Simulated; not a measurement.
Band-edge transport in semiconductors and insulators: CdS (P6_3mc) under several functionals (unnamed code without spin-orbit coupling). The PBE cell:

```
CELL_PARAMETERS angstrom
      4.19630     0.00000     0.00000
     -2.09815     3.63410     0.00000
      0.00000     0.00000     6.82891
ATOMIC_POSITIONS crystal
  Cd 0.66667 0.33333 0.50023
  Cd 0.33333 0.66667 0.00023
  S  0.66667 0.33333 0.87677
  S  0.33333 0.66667 0.37677
```

```
Functional  cell relaxed with  volume (Å³/atom)  band gap  electron conductivity mass  hole conductivity mass  Seebeck coefficient, n-type 1e19 cm⁻³
----------  -----------------  ----------------  --------  --------------------------  ----------------------  -------------------------------------
PBE                       PBE             26.03   1.11 eV                    0.138 mₑ                 1.32 mₑ                               -84 μV/K
PBEsol                 PBEsol             24.71   1.09 eV                    0.133 mₑ                 1.19 mₑ                               -81 μV/K
r2SCAN                 PBEsol             24.71   1.70 eV                    0.172 mₑ                 1.19 mₑ                              -101 μV/K
```

For the band gap, PBE gives 1.11 eV and r2SCAN 1.70 eV: PBE lies 34 % below.

The PBE and r2SCAN rows stand on cells whose volumes differ by 5.4 %, so the difference holds the effect of the cell as well as that of the functional.

Masses are for dilute carriers at 300 K, harmonic means over directions unless an axis is named. Seebeck coefficients are for the stated density at 300 K, with one relaxation time for all states and whether or not that doping can be reached. Spin-orbit coupling is left out.
